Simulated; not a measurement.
An input for Pb-slab alone, frozen as in the stack:

Input:
```yaml
crystal:
  lattice:
    - [3.591342014, 0.0, 0.0]
    - [-1.795671007, 3.110193418, 0.0]
    - [0.0, 0.0, 34.131]
  atoms:
    - { symbol: Pb, position: [0.333333333, 0.666666667, 0.492454229] }
    - { symbol: Pb, position: [0.666666667, 0.333333333, 0.572538954] }
    - { symbol: Pb, position: [0.0, 0.0, 0.656014158] }
    - { symbol: Pb, position: [0.333333333, 0.666666667, 0.736886039] }
  symmetry: { detect: true }
basis:
  ecutwfc: 420
  ecutrho_ratio: 4
  xc_grid: 2
kpoints:
  mp_grid: { grid: [15, 15, 1] }
hamiltonian:
  xc: pbe
  dispersion: d3bj
  pseudopotentials: { kind: paw }
scf:
  n_extra_bands: 16
  occupations: { method: fermi_dirac, width: 0.05 }
output:
  forces: true
  eigenvalues: true
efield:
  axis: 3
  dipole_correction: true
```

These are PBE+D3(BJ) (plane waves to 420 eV, PAW) values and carry that method's errors. No spin–orbit coupling. Its k-point mesh 15×15×1, Fermi–Dirac width 0.05 eV. A dipole correction is on.

### Question
What does the end of the output print (band table and long remarks left out, numbers rounded to eight decimals)?

### Answer
```
SCF converged after 7 iterations
Free energy (F): -47626.534168 eV
Harris-Foulkes:  -47626.534168 eV  (|F-HF|=5.19e-9)
Internal energy: -47626.517366 eV  (E = F + TS)
E sigma→0 (E₀):  -47626.525767 eV
Entropy (-TS):   -0.016803 eV (-4.201 meV/atom)
Fermi energy:    0.853116 eV
Dipole field:    D = 0.000152 V/Å  (p = 0.000319 e·Å, saw-weighted, corrected)
Work function:   Φ+ = 3.8636 eV   Φ− = 3.8687 eV
Levels:          The Fermi level and band energies are counted from a zero that moves with the ramp; work functions are not
--- Per-component energies (eV) ---
  E_band       = -708.597119
  E_kinetic    = 1152.591825
  E_local      = -71098.311550  (includes V_loc(G=0)·N_el)
  E_nonlocal   = 1398.011812
  E_hartree    = 34852.510454
  E_xc         = -881.317684
  E_vxc        = -527.471146  (∫ρ·V_xc dr)
  E_paw        = -41621.918790  (= ΣΔE_a)
  E_vpaw       = -1338.462088  (= ΣTr[D̂ρ^β])
  E_aug_tail   = 0.000194  (compensation charges beyond the density's cutoff)
  E_efield     = 0.000000  (sawtooth field / dipole correction)
  E_vefield    = 0.000057  (∫n·V_field dr)
  E_ewald      = 28573.145200
  E_disp       = -1.228826  (pairwise vdW)
  E_smearing   = -0.016803  (= −TS)
  E_closure    = 0.000000  (closes the sum)
  Σ components = -47626.534168   (vs F -47626.534168, Δ=0.00e0)
--- Forces (eV/Å), atoms counted from 1 ---
  atom   1  Pb     0.00000000    0.00000000    -0.02830754
  atom   2  Pb     0.00000000     0.00000000     0.03035131
  atom   3  Pb     0.00000000     0.00000000     0.00084989
  atom   4  Pb     0.00000000     0.00000000    -0.00289023
  max |Σ_I F_I| component: 3.43e-6 eV/Å
```

Cost: very roughly 29 core-seconds.
